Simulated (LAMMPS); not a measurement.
Symmetric tilt boundaries about [1-10] in Al (fcc) at 0 K, each the lowest of many starting structures.

Method: classical force field (static), pair style eam/fs, file AlFe_mm.eam.fs, run in LAMMPS.

```csv
rotation (°),energy,Σ,excess volume,plane
11.5,0.382 J/m²,99,0.32 Å,(1 1 14)
13.4,0.399 J/m²,73,0.35 Å,(1 1 12)
20.1,0.425 J/m²,33,0.38 Å,(118)
26.5,0.425 J/m²,19,0.42 Å,(116)
38.9,0.378 J/m²,9,0.34 Å,(114)
44,0.352 J/m²,57,0.30 Å,(227)
50.5,0.202 J/m²,11,0.17 Å,(113)
55.9,0.338 J/m²,41,0.21 Å,(338)
59,0.368 J/m²,33,0.21 Å,(225)
61,0.386 J/m²,97,0.22 Å,(5 5 12)
70.5,0.393 J/m²,3,0.17 Å,(112)
86.6,0.407 J/m²,17,0.30 Å,(223)
89.4,0.409 J/m²,99,0.30 Å,(7 7 10)
109,0.063 J/m²,3,0.02 Å,(111)
116,0.253 J/m²,113,0.16 Å,(998)
121,0.332 J/m²,33,0.22 Å,(554)
130,0.417 J/m²,11,0.30 Å,(332)
136,0.488 J/m²,57,0.39 Å,(774)
141,0.484 J/m²,9,0.36 Å,(221)
148,0.507 J/m²,27,0.50 Å,(552)
153,0.446 J/m²,19,0.43 Å,(331)
157,0.450 J/m²,51,0.44 Å,(772)
160,0.423 J/m²,33,0.43 Å,(441)
162,0.413 J/m²,83,0.39 Å,(992)
```

Caution: the potential EAM-type AlFe_mm.eam.fs is made for dilute Fe in Al.

Caution (row 20.1): the lowest energy was reached by under three starts, so a lower structure may have been missed.
